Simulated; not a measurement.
Consider this model of amorphous Al48O72.

```yaml
crystal:
  lattice:
    - [11.45944, -0.25835, 0.30932]
    - [-0.25835, 10.60348, -0.13660]
    - [0.30932, -0.13660, 10.78203]
  atoms:
    - { symbol: Al, position: [0.92889, 0.22631, 0.88596] }
    - { symbol: Al, position: [0.75826, 0.86706, 0.07009] }
    - { symbol: Al, position: [0.70886, 0.61091, 0.63783] }
    - { symbol: Al, position: [0.62735, 0.34137, 0.08141] }
    - { symbol: Al, position: [0.13507, 0.85084, 0.13685] }
    - { symbol: Al, position: [0.97094, 0.78623, 0.90101] }
    - { symbol: Al, position: [0.06221, 0.16653, 0.15099] }
    - { symbol: Al, position: [0.39492, 0.83709, 0.00379] }
    - { symbol: Al, position: [0.17316, 0.83799, 0.43819] }
    - { symbol: Al, position: [0.98179, 0.14368, 0.46424] }
    - { symbol: Al, position: [0.52822, 0.01670, 0.65226] }
    - { symbol: Al, position: [0.28090, 0.60281, 0.13606] }
    - { symbol: Al, position: [0.92495, 0.67794, 0.43749] }
    - { symbol: Al, position: [0.16682, 0.33626, 0.92520] }
    - { symbol: Al, position: [0.22747, 0.86810, 0.74406] }
    - { symbol: Al, position: [0.79217, 0.10032, 0.15718] }
    - { symbol: Al, position: [0.38262, 0.25882, 0.72839] }
    - { symbol: Al, position: [0.76553, 0.41790, 0.82210] }
    - { symbol: Al, position: [0.15819, 0.59959, 0.58964] }
    - { symbol: Al, position: [0.08129, 0.45925, 0.28924] }
    - { symbol: Al, position: [0.75450, 0.23892, 0.36738] }
    - { symbol: Al, position: [0.58964, 0.00974, 0.38713] }
    - { symbol: Al, position: [0.27979, 0.61555, 0.82517] }
    - { symbol: Al, position: [0.93682, 0.40505, 0.53901] }
    - { symbol: Al, position: [0.37504, 0.07723, 0.38435] }
    - { symbol: Al, position: [0.78609, 0.88160, 0.54567] }
    - { symbol: Al, position: [0.94273, 0.92192, 0.30055] }
    - { symbol: Al, position: [0.01970, 0.48558, 0.80218] }
    - { symbol: Al, position: [0.01583, 0.90836, 0.63570] }
    - { symbol: Al, position: [0.14950, 0.12750, 0.70660] }
    - { symbol: Al, position: [0.61853, 0.16241, 0.84355] }
    - { symbol: Al, position: [0.78052, 0.97195, 0.81232] }
    - { symbol: Al, position: [0.32523, 0.57908, 0.40478] }
    - { symbol: Al, position: [0.01545, 0.58392, 0.04870] }
    - { symbol: Al, position: [0.41755, 0.82014, 0.27267] }
    - { symbol: Al, position: [0.43765, 0.51806, 0.59478] }
    - { symbol: Al, position: [0.48141, 0.75395, 0.76770] }
    - { symbol: Al, position: [0.52456, 0.78980, 0.52963] }
    - { symbol: Al, position: [0.40420, 0.43795, 0.98492] }
    - { symbol: Al, position: [0.22475, 0.32648, 0.49307] }
    - { symbol: Al, position: [0.24446, 0.07549, 0.97854] }
    - { symbol: Al, position: [0.37723, 0.35438, 0.27279] }
    - { symbol: Al, position: [0.63261, 0.36761, 0.60779] }
    - { symbol: Al, position: [0.58618, 0.43996, 0.36440] }
    - { symbol: Al, position: [0.62841, 0.62890, 0.95649] }
    - { symbol: Al, position: [0.78717, 0.63179, 0.21383] }
    - { symbol: Al, position: [0.51924, 0.04207, 0.10036] }
    - { symbol: Al, position: [0.89613, 0.35999, 0.10987] }
    - { symbol: O, position: [0.43344, 0.45323, 0.39875] }
    - { symbol: O, position: [0.47155, 0.36171, 0.64061] }
    - { symbol: O, position: [0.47887, 0.07379, 0.50145] }
    - { symbol: O, position: [0.23276, 0.03740, 0.81276] }
    - { symbol: O, position: [0.13222, 0.00584, 0.08259] }
    - { symbol: O, position: [0.72113, 0.08119, 0.32004] }
    - { symbol: O, position: [0.17291, 0.48038, 0.83107] }
    - { symbol: O, position: [0.02720, 0.51471, 0.63757] }
    - { symbol: O, position: [0.97083, 0.51884, 0.40589] }
    - { symbol: O, position: [0.08073, 0.22033, 0.82997] }
    - { symbol: O, position: [0.22239, 0.43808, 0.34828] }
    - { symbol: O, position: [0.20036, 0.67304, 0.44585] }
    - { symbol: O, position: [0.67804, 0.00784, 0.07574] }
    - { symbol: O, position: [0.59881, 0.52299, 0.55116] }
    - { symbol: O, position: [0.53697, 0.34344, 0.22353] }
    - { symbol: O, position: [0.30877, 0.91823, 0.35964] }
    - { symbol: O, position: [0.26939, 0.78057, 0.10445] }
    - { symbol: O, position: [0.08859, 0.85705, 0.29659] }
    - { symbol: O, position: [0.41920, 0.59412, 0.74699] }
    - { symbol: O, position: [0.33549, 0.32540, 0.87960] }
    - { symbol: O, position: [0.53894, 0.84339, 0.37118] }
    - { symbol: O, position: [0.03134, 0.07973, 0.61062] }
    - { symbol: O, position: [0.55663, 0.47639, 0.99991] }
    - { symbol: O, position: [0.02234, 0.78052, 0.52137] }
    - { symbol: O, position: [0.66261, 0.30413, 0.75919] }
    - { symbol: O, position: [0.53400, 0.75131, 0.92119] }
    - { symbol: O, position: [0.27109, 0.48112, 0.56877] }
    - { symbol: O, position: [0.89200, 0.53129, 0.14408] }
    - { symbol: O, position: [0.63895, 0.30835, 0.44889] }
    - { symbol: O, position: [0.80570, 0.13053, 0.85173] }
    - { symbol: O, position: [0.76675, 0.37494, 0.99108] }
    - { symbol: O, position: [0.18718, 0.22358, 0.04507] }
    - { symbol: O, position: [0.64850, 0.95016, 0.53679] }
    - { symbol: O, position: [0.32974, 0.58233, 0.97603] }
    - { symbol: O, position: [0.06922, 0.29755, 0.49716] }
    - { symbol: O, position: [0.01715, 0.32658, 0.21462] }
    - { symbol: O, position: [0.96476, 0.61772, 0.88694] }
    - { symbol: O, position: [0.38392, 0.01629, 0.01040] }
    - { symbol: O, position: [0.63240, 0.99883, 0.78454] }
    - { symbol: O, position: [0.49156, 0.07312, 0.26501] }
    - { symbol: O, position: [0.79048, 0.45714, 0.61740] }
    - { symbol: O, position: [0.25932, 0.22755, 0.63193] }
    - { symbol: O, position: [0.36911, 0.65674, 0.26131] }
    - { symbol: O, position: [0.32875, 0.80049, 0.85662] }
    - { symbol: O, position: [0.60919, 0.73938, 0.66075] }
    - { symbol: O, position: [0.03100, 0.76085, 0.04898] }
    - { symbol: O, position: [0.88931, 0.97172, 0.45116] }
    - { symbol: O, position: [0.01329, 0.09497, 0.29906] }
    - { symbol: O, position: [0.90832, 0.36162, 0.79021] }
    - { symbol: O, position: [0.77313, 0.27461, 0.20279] }
    - { symbol: O, position: [0.05887, 0.87024, 0.79082] }
    - { symbol: O, position: [0.85789, 0.90953, 0.68357] }
    - { symbol: O, position: [0.18852, 0.92099, 0.59127] }
    - { symbol: O, position: [0.33690, 0.42637, 0.13592] }
    - { symbol: O, position: [0.68782, 0.54222, 0.29739] }
    - { symbol: O, position: [0.70970, 0.57640, 0.81570] }
    - { symbol: O, position: [0.87364, 0.74612, 0.30076] }
    - { symbol: O, position: [0.42295, 0.66370, 0.50821] }
    - { symbol: O, position: [0.12668, 0.56879, 0.16480] }
    - { symbol: O, position: [0.48062, 0.14151, 0.75545] }
    - { symbol: O, position: [0.86265, 0.94774, 0.16540] }
    - { symbol: O, position: [0.92547, 0.17886, 0.05467] }
    - { symbol: O, position: [0.83188, 0.86199, 0.92041] }
    - { symbol: O, position: [0.57084, 0.19601, 0.00579] }
    - { symbol: O, position: [0.79811, 0.71062, 0.53415] }
    - { symbol: O, position: [0.86393, 0.25400, 0.47407] }
    - { symbol: O, position: [0.71625, 0.70312, 0.08436] }
    - { symbol: O, position: [0.20049, 0.69578, 0.71393] }
    - { symbol: O, position: [0.48772, 0.86644, 0.13062] }
    - { symbol: O, position: [0.43942, 0.87369, 0.65732] }
    - { symbol: O, position: [0.30857, 0.22420, 0.37044] }
    - { symbol: O, position: [0.02290, 0.40923, 0.98675] }
```

Methods: PBE, scalar-relativistic without spin-orbit coupling; r2SCAN, scalar-relativistic without spin-orbit coupling; HSE06, scalar-relativistic without spin-orbit coupling. Neutral PBE cell, which sets geometry, pressure and energy: sampling: a 2×2×2 Γ-centred mesh; Fermi-Dirac width 0.02 eV; no spin polarisation. Exact exchange is cut at the faces of this 11 Å cell, which leaves hybrid gaps a finite-size error.

A CHGNet melt-quench gave the starting glass, which DFT then relaxed. O atoms were pushed apart during the dynamics, to hinder bonds among them. The hot cell started wider than the set density and was brought back towards it in steps. It is the lowest in DFT energy of 4 quenches. It is a model cell: composition and starting density were chosen by hand, and all elements were melted together. No dispersion term was used. A short ab initio anneal came between quench and relaxation. The simulated quench is rapid and tends to freeze in more defects than a deposited or slowly cooled glass has. Values belong to this one cell and scatter from quench to quench. Volume and shape were free in the relaxation.

**Question.** Give the pressure, the energy against reference phases and the spacing of the highest filled and lowest empty levels.

**Answer.** 
| Property | Value |
|---|---|
| Pressure on a 2×2×2 Γ-centred mesh | 0.04 GPa |
| Largest force and stress component on that mesh (the relaxation ran on the zone centre alone) | 0.03 eV/Å and 0.1 GPa |
| Energy relative to corundum (lowest mix at this level among the phases computed, not always the ambient ones) | 0.130 eV/atom |
| Level gap on a 2×2×2 Γ-centred mesh (PBE) | 3.68 eV |
| Level gap at the zone centre (PBE) | 3.68 eV |
| Level gap at the zone centre (r2SCAN) | 4.32 eV |
| Level gap at the zone centre (HSE06) | 5.39 eV |
| Distance between the nearest levels spread over more than a fifth of the atoms or a third of the atoms of their main element (six at least) (PBE, zone centre) | 4.04 eV |

**Question.** At PBE and the zone centre, how localised are the states just below and above the Fermi level (participation number: the atoms over which a state spreads)?

**Answer.** The highest filled state is spread over 11.5 atoms' worth, largest on O106, with weights by element (charge in smoothed Voronoi cells) O 0.95, Al 0.05. The lowest empty state is spread over 104.1 atoms' worth, largest on Al2, with weights by element (charge in smoothed Voronoi cells) O 0.59, Al 0.41.

At PBE the levels at the filled edge of the gap are localised (band-tail or defect states), and the nearest spread-out levels lie 4.0 eV apart at the zone centre.

Neighbours within Al-Al 2.66 Å, Al-O 2.34 Å, O-O 1.58 Å count as bonded. Two cations that share two anions don't count as bonded, nor two that share one unless they lie closer than Al-Al 2.59 Å.

Added carriers, by PBE, scalar-relativistic without spin-orbit coupling on the zone centre alone. Charged cells keep the cell fixed and stand in a uniform background, with no image correction, at a width of 0.01 eV; where the count is odd the moment is locked at 1 μB, unless the neutral cell bore moments. Each starts from the undistorted neutral geometry alone. PBE's self-interaction favours spread-out carriers, so it can miss traps that a hybrid finds.

**Question.** What happens at PBE when the cell takes an extra electron and the atoms relax?

**Answer.** Relaxation lowers the charged cell by 0.01 eV. The largest moves are O103 0.01 Å, O114 0.01 Å, O98 0.01 Å, O55 0.01 Å. The level that holds the added charge spreads over 103.6 atoms' worth, most on Al2 (weight 0.02): a carrier spread over the cell. No bond crosses its cut-off with a change of over 0.15 Å (metal-metal contacts aside). Made neutral again at that geometry, the cell lies +0.01 eV from the neutral start.

**Question.** What happens at PBE when the cell takes a hole and the atoms relax?

**Answer.** Relaxation lowers the charged cell by 0.13 eV. The largest moves are O120 0.24 Å, O97 0.20 Å, Al28 0.15 Å, O98 0.12 Å. The level that was emptied spreads over 4.1 atoms' worth, most on O84 (weight 0.36): a localised (trapped) carrier, which neighbours of that atom can share. Bonds broken: Al4-O98, Al28-O120. Made neutral again at that geometry, the cell lies +0.93 eV from the neutral start.
